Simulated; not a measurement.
Starting structure for the (11-22) surface of hcp Zn in its 1x1 cell, outermost plane spacing 1.17 Å in the ideal cut.

```
CELL_PARAMETERS angstrom
      4.56999     0.00000     0.00000
      0.00000     5.72011     0.00000
      0.00000     0.00000    27.00000
ATOMIC_POSITIONS crystal
  Zn 0.66667 0.40957 0.30491
  Zn 0.83333 0.90957 0.30491
  Zn 0.16667 0.51596 0.34827
  Zn 0.33333 0.01596 0.34827
  Zn 0.66667 0.62234 0.39162
  Zn 0.83333 0.12234 0.39162
  Zn 0.16667 0.72872 0.43497
  Zn 0.33333 0.22872 0.43497
  Zn 0.66667 0.83510 0.47832
  Zn 0.83333 0.33510 0.47832
  Zn 0.16667 0.94148 0.52168
  Zn 0.33333 0.44148 0.52168
  Zn 0.66667 0.04787 0.56503
  Zn 0.83333 0.54787 0.56503
  Zn 0.16667 0.15425 0.60838
  Zn 0.33333 0.65425 0.60838
  Zn 0.66667 0.26063 0.65173
  Zn 0.83333 0.76063 0.65173
  Zn 0.16667 0.36701 0.69509
  Zn 0.33333 0.86701 0.69509
```

All values below come from PBE (plane waves to 420 eV, PAW).

Slab: 20 atoms, 10.5 Å thick at the start; k 8x7x1, smearing 0.1 eV, dipole-corrected; all atoms relaxed; start symmetry kept, larger cells not searched; no spin, no spin-orbit, no U.

Question: Which atoms move most when this structure relaxes, how far, and what energy is gained?

Answer: the energy falls by 0.77 eV. Moves over a fifth of the largest (Å, atoms counted from 1):

```
atom     Δx     Δy     Δz
----  -----  -----  -----
Zn3    0.33   0.43  -0.61
Zn4   -0.33   0.43  -0.61
Zn17   0.33  -0.43   0.61
Zn18  -0.33  -0.43   0.61
Zn1    0.37  -0.40   0.25
Zn2   -0.37  -0.40   0.25
Zn19   0.37   0.40  -0.25
Zn20  -0.37   0.40  -0.25
Zn5   -0.04  -0.22   0.15
Zn6    0.04  -0.22   0.15
Zn15  -0.04   0.22  -0.15
Zn16   0.04   0.22  -0.15
```

Path of the relaxation:

| step | E − E_final (eV) | largest force component (eV/Å) |
|---|---|---|
| 1 | 0.774 | 0.371 |
| 2 | 0.571 | 0.258 |
| 3 | 0.383 | 0.144 |
| 4 | 0.242 | 0.094 |
| 6 | 0.019 | 0.066 |
| 7 | 0.002 | 0.015 |
| 8 | 0.002 | 0.015 |
| 9 | 0.000 | 0.010 |
